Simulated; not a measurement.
Consider Ba in the bcc (W type) structure (space group Im-3m, No. 229; a = 5.0241 Å; relaxed with 0.1 eV smearing). Axes: x, y, z lie along the cube axes.

The values are results of PBE (plane waves to 420 eV, PAW, spin-orbit coupling left out), not measurements.

Base values:

| Item | Result |
|---|---|
| Shortest interatomic distance | 4.351 Å |

The change: uniaxial strain ε_zz = +0.50 %, all other strain components held at zero; the atoms relax in the strained cell.

Question: What happens to the energy relative to the base?

Answer: The energy hardly moves.

Question: Estimate the effect on the stress.

Answer: The stress (xx, yy, zz, yz, xz, xy; compression positive) comes out as (0.0, 0.0, -0.1, 0.0, 0.0, 0.0) GPa.

Question: What happens to the shortest interatomic distance?

Answer: The shortest interatomic distance rises by 0.007 Å to 4.358 Å.

Stability against distortions was not tested.

The program is a first-principles code.
